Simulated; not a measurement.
Cell and atoms of molten Al28O45Ga2: The frame is taken from the liquid, at a set temperature of 3000 K (mean kinetic temperature of the stretch 2876 K), run with the CHGNet potential and a short-range wall. O atoms were pushed apart under 1.9 Å during the dynamics, to hinder bonds among them. The volume is set by the preparation, not predicted. It is a model cell: composition and starting density were chosen by hand, and all elements were melted together. The stretch lasted under a few ps.

```yaml
crystal:
  lattice:
    - [9.37639, 0.00000, 0.00000]
    - [0.00000, 9.37639, 0.00000]
    - [0.00000, 0.00000, 9.37639]
  atoms:
    - { symbol: Al, position: [0.42712, 0.11186, 0.06330] }
    - { symbol: Al, position: [0.75897, 0.26283, 0.94591] }
    - { symbol: Al, position: [0.58771, 0.58441, 0.80652] }
    - { symbol: Al, position: [0.76898, 0.02065, 0.01665] }
    - { symbol: Al, position: [0.03766, 0.02886, 0.05355] }
    - { symbol: Al, position: [0.24117, 0.64557, 0.69459] }
    - { symbol: Al, position: [0.26046, 0.98774, 0.83868] }
    - { symbol: Al, position: [0.40032, 0.62818, 0.35513] }
    - { symbol: Al, position: [0.95140, 0.18813, 0.42468] }
    - { symbol: Al, position: [0.23436, 0.45682, 0.50239] }
    - { symbol: Al, position: [0.45442, 0.21508, 0.47720] }
    - { symbol: Al, position: [0.31311, 0.32544, 0.75872] }
    - { symbol: Al, position: [0.24561, 0.87515, 0.20153] }
    - { symbol: Al, position: [0.68505, 0.02454, 0.29602] }
    - { symbol: Al, position: [0.74505, 0.62643, 0.03662] }
    - { symbol: Al, position: [0.31118, 0.53176, 0.01745] }
    - { symbol: Al, position: [0.51381, 0.83372, 0.02760] }
    - { symbol: Al, position: [0.76689, 0.38170, 0.59329] }
    - { symbol: Al, position: [0.97108, 0.59144, 0.46892] }
    - { symbol: Al, position: [0.93277, 0.06474, 0.69447] }
    - { symbol: Al, position: [0.87078, 0.78720, 0.29350] }
    - { symbol: Al, position: [0.03664, 0.49961, 0.85184] }
    - { symbol: Al, position: [0.22879, 0.23823, 0.27029] }
    - { symbol: Al, position: [0.72967, 0.81799, 0.56941] }
    - { symbol: Al, position: [0.58772, 0.09379, 0.72357] }
    - { symbol: Al, position: [0.48803, 0.86047, 0.68820] }
    - { symbol: Al, position: [0.17132, 0.90666, 0.47328] }
    - { symbol: Al, position: [0.97167, 0.78450, 0.81773] }
    - { symbol: O, position: [0.39532, 0.19002, 0.66023] }
    - { symbol: O, position: [0.98261, 0.77202, 0.41201] }
    - { symbol: O, position: [0.64711, 0.96519, 0.60990] }
    - { symbol: O, position: [0.77416, 0.21360, 0.33035] }
    - { symbol: O, position: [0.79988, 0.58231, 0.56805] }
    - { symbol: O, position: [0.74321, 0.86145, 0.37899] }
    - { symbol: O, position: [0.61995, 0.72304, 0.66974] }
    - { symbol: O, position: [0.49252, 0.98229, 0.84509] }
    - { symbol: O, position: [0.63085, 0.17107, 0.06137] }
    - { symbol: O, position: [0.90876, 0.16326, 0.02753] }
    - { symbol: O, position: [0.09769, 0.50448, 0.35770] }
    - { symbol: O, position: [0.93150, 0.64568, 0.91448] }
    - { symbol: O, position: [0.18684, 0.90933, 0.01506] }
    - { symbol: O, position: [0.85220, 0.61357, 0.23767] }
    - { symbol: O, position: [0.75465, 0.11977, 0.78527] }
    - { symbol: O, position: [0.88217, 0.88662, 0.68340] }
    - { symbol: O, position: [0.62718, 0.71001, 0.93328] }
    - { symbol: O, position: [0.19363, 0.40968, 0.67137] }
    - { symbol: O, position: [0.09440, 0.33723, 0.89819] }
    - { symbol: O, position: [0.32658, 0.16274, 0.90221] }
    - { symbol: O, position: [0.04817, 0.23951, 0.26487] }
    - { symbol: O, position: [0.75780, 0.41779, 0.77480] }
    - { symbol: O, position: [0.21816, 0.56280, 0.87429] }
    - { symbol: O, position: [0.06815, 0.69700, 0.67932] }
    - { symbol: O, position: [0.34425, 0.60781, 0.53861] }
    - { symbol: O, position: [0.52700, 0.07852, 0.37676] }
    - { symbol: O, position: [0.02818, 0.03944, 0.49927] }
    - { symbol: O, position: [0.61618, 0.32120, 0.51448] }
    - { symbol: O, position: [0.50178, 0.50551, 0.28582] }
    - { symbol: O, position: [0.28987, 0.30687, 0.42494] }
    - { symbol: O, position: [0.25951, 0.74157, 0.35725] }
    - { symbol: O, position: [0.23027, 0.40224, 0.10712] }
    - { symbol: O, position: [0.98234, 0.92059, 0.20786] }
    - { symbol: O, position: [0.18285, 0.01581, 0.31159] }
    - { symbol: O, position: [0.31007, 0.89765, 0.60585] }
    - { symbol: O, position: [0.41778, 0.68320, 0.10982] }
    - { symbol: O, position: [0.41788, 0.93672, 0.12157] }
    - { symbol: O, position: [0.68773, 0.89271, 0.14269] }
    - { symbol: O, position: [0.41180, 0.21503, 0.22376] }
    - { symbol: O, position: [0.73949, 0.42323, 0.06735] }
    - { symbol: O, position: [0.43487, 0.44532, 0.82231] }
    - { symbol: O, position: [0.38387, 0.75182, 0.83538] }
    - { symbol: O, position: [0.08140, 0.02192, 0.80556] }
    - { symbol: O, position: [0.89808, 0.89928, 0.94260] }
    - { symbol: O, position: [0.93002, 0.29988, 0.56787] }
    - { symbol: Ga, position: [0.04209, 0.40239, 0.10096] }
    - { symbol: Ga, position: [0.64341, 0.38664, 0.24687] }
```

All values below come from PBE, scalar-relativistic without spin-orbit coupling (plane waves to 420 eV, PAW). Sampling: the zone centre alone; Fermi-Dirac width 0.1 eV; no spin polarisation.

### Question
What static pressure (without the ions' kinetic part) does the frame have on this sampling and cutoff?

### Answer
7.27 GPa

### Question
Which atoms bear the largest forces, and how large is the r.m.s. force component?

### Answer
O30 (10.13 eV/Å along [0.66, -0.17, 0.73]), Al21 (7.75 eV/Å along [0.05, 0.10, -0.99]), Al15 (7.40 eV/Å along [0.81, -0.27, 0.52]), Al24 (7.04 eV/Å along [0.92, -0.26, -0.28]), Al12 (6.70 eV/Å along [0.35, -0.60, 0.72]), O34 (6.37 eV/Å along [-0.69, 0.33, 0.64]), O40 (5.96 eV/Å along [-0.37, -0.82, 0.45]), O31 (5.90 eV/Å along [-0.85, 0.53, 0.03]). The r.m.s. component is 2.23 eV/Å.
